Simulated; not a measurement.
Base system: Ca$_{3}$PbO in the anti-perovskite structure (space group Pm-3m, No. 221; a = 4.7996 Å).

Levels (PAW): PBEsol (420 eV, no spin-orbit coupling); PBEsol+SOC (420 eV, spin-orbit coupling included).

The geometry is relaxed with PBEsol.

* **PBEsol pressure**: 0.0 GPa

Predict the pressure from PBEsol+SOC.

The pressure goes from zero to -0.2 GPa.

Single points use the geometry relaxed with PBEsol. Differences between runs with and without spin-orbit coupling are approximate. Whether these cells are dynamically stable was not tested. The runs without spin-orbit coupling are not spin-polarised. Gaps under 0.05 eV, about the width of the smearing, are given as zero.
